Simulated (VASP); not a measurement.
KF: transverse stress against strain

KF (rock salt, Fm-3m, 19.909 Å³/atom and stress up to 0.02 GPa in the relaxed cell, cube axes along x, y and z) under an equal strain ε along x and y, with z held. PBE in VASP (plane waves, PAW), 600 eV, 10×10×10 Γ-centred mesh, Gaussian smearing 0.05 eV; ions are relaxed, or left where forces stay under 0.02 eV/Å, within the symmetry of each cell. Stress is positive for a compressed cell.

Here s stands for strain and y for stress zz.

| strain (%) | stress zz (GPa) |
|---|---|
| -3.00 | ? |
| -1.50 | 0.41 |
| -1.00 | 0.27 |
| -0.50 | 0.12 |
| 0.00 | -0.02 |
| 0.50 | -0.16 |
| 1.00 | -0.30 |
| 1.50 | -0.43 |

Fit y of the 7 rows that show it with a straight line. Means: s 0, y -0.016. About the means, the sum of products is -1.9700 and the sum of squares of s is 7.0000; the slope is their ratio. Least squares gives y = -0.016 - 0.2814·s. Residuals (row less fit): 0.004, 0.005, -0.005, -0.004, -0.003, -0.003, 0.008; standard error 0.006 (degrees of freedom: 5). The slope gives the elastic constant 2C12 = 28.1 ± 0.2 GPa (± standard error of the fit, which holds the terms cut off).

Estimate the missing y (s = -3.00); what did the run itself give?

y = -0.016 - 0.2814 × (-3.0) = 0.828 GPa. The calculation gives 0.88 GPa, 0.052 GPa above the prediction (4.0 % of the range of y in the table). The row lies outside the fitted rows, so this is an extrapolation. The scatter of the fitted rows lies at the last printed digit.

A polynomial of degree 2 through the 12 other runs of the series gives 0.88 there, so most of the miss is curvature that the fit leaves out. Rows are the converged runs of the series near zero and its far end, less any whose ions stayed unrelaxed beside relaxed ones; series whose fitted rows scatter by over a few per cent of the range, as at a crossing or softening among them, aren't shown in this form. Most that stay on the fit to the last digits aren't either.
